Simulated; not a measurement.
AlAs (I-4m2), PBEsol with spin-orbit coupling, rigid bands: Condition of this run: biaxial stress xx = yy = 2 GPa (compression positive) (the target of the relaxation). band gap 1.10 eV, N_c = 1.15e19 cm⁻³ and N_v = 7.84e18 cm⁻³ at 300 K, conductivity masses along z (a = (0.00, 2.79, 2.89) Å; b = (2.79, 0.00, 2.89) Å; c = (2.79, 2.79, 0.00) Å) of 0.259 mₑ (electrons) and 0.671 mₑ (holes). Take k_BT = 0.02585 eV.

What thermal injection velocity √(2k_BT/πm) limits a ballistic channel along the direction named?

1.06e7 cm/s for electrons and 6.57e6 cm/s for holes, a ratio of √(m_h/m_e) = 1.61, for dilute carriers.

Find the intrinsic carrier density and the intrinsic Fermi level.

n_i = √(N_c N_v) exp(−E_g/2k_BT) = 9.50e18 × exp(−21.27) = 5.5e9 cm⁻³. The level lies (k_BT/2) ln(N_v/N_c) = -5 meV from mid-gap (positive towards the conduction band). Each 0.1 eV added to the gap lowers n_i by a factor of 6.9.

A film of it is 8 nm thick, with its normal along the direction named. Estimate the confinement energies in an infinite well.

ħ²π²/(2m t²) = 0.376 eV·nm²/(m/mₑ × t²) gives 22.7 meV for electrons and 8.76 meV for holes, so the gap would widen to about 1.13 eV. Finite barriers and nonparabolic bands lower this, and with several valleys or bands the heaviest mass along the normal sets the lowest level, not this average.

Rigid, parabolic bands with the computed gap; masses take one relaxation time for all states.
